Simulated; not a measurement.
Take Pd in the fcc (Cu type) structure (space group Fm-3m, No. 225) as the base.

```xyz
1
Lattice="0.0000 1.9378 1.9378 1.9378 0.0000 1.9378 1.9378 1.9378 0.0000" Properties=species:S:1:pos:R:3 pbc="T T T"
Pd     0.0000     0.0000     0.0000
```

Level of theory: Kohn–Sham DFT with the PBEsol functional, run with PAW and 420 eV plane waves, scalar-relativistic without spin-orbit coupling, earlier PAW set.

For the base:

| Item | Value |
|---|---|
| Density | 12.14 g/cm³ |
| Shortest interatomic distance | 2.740 Å |

Now apply this change: a hydrostatic pressure of 50 GPa.

Q: What does the calculation give for the density after the change?

A: The density increases by 2.10 g/cm³ (12.14 g/cm³ → 14.24 g/cm³).

Q: Estimate the effect on the shortest interatomic distance.

A: The shortest interatomic distance decreases by 0.1418 Å, from 2.740 Å to 2.599 Å.

Load acts through the strain it causes; cell and atoms are relaxed under it. Stability against distortions was not tested. No other phases were tried under pressure. All final runs are without spin polarisation.
